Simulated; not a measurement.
ZnO: energy against strain

ZnO (wurtzite, P6_3mc, 11.778 Å³/atom at rest, c along z) under a strain ε along c (axis z), the other axes held. PBEsol in a plane-wave DFT program (PAW, default set), 420 eV, 12×12×7 Γ-centred mesh, Fermi-Dirac smearing 0.05 eV; ions are relaxed within the symmetry of each cell.

Here s stands for strain and y for E less E0.

```csv
strain (%),E less E0 (meV/atom)
-3.00,?
-1.20,1.13
-0.60,0.29
0.00,0.00
0.60,0.29
1.20,1.14
```

Fit y of the 5 rows that show it with a parabola. Least squares gives y = 0.004 + 0.0033·s + 0.7857·s². Residuals (row less fit): -0.001, 0.005, -0.004, 0.001, 0.001; standard error 0.005 (degrees of freedom: 2). Twice the quadratic coefficient over the volume, 2 × 0.7857 meV × 10⁴ × 0.1602 / 11.778 Å³, is the elastic constant C33 = 214 ± 1.0 GPa.

What does the fit predict for y at s = -3.00, and how far is the calculated value from it?

y = 0.004 + 0.0033 × (-3.0) + 0.7857 × (-3.0)² = 7.065 meV/atom. The calculation gives 7.10 meV/atom, 0.035 meV/atom above the prediction (0.5 % of the range of y in the table). The row lies outside the fitted rows, so this is an extrapolation. The fitted rows scatter only by rounding, but carried out to this strain that rounding can shift the prediction by about as much as the gap found. The gap is thus no evidence of a departure from the parabola.

Rows are the converged runs of the series near zero and its far end; series whose fitted rows scatter by over a few per cent of the range, as at a crossing or softening among them, aren't shown in this form. Most that stay on the fit to the last digits aren't either.
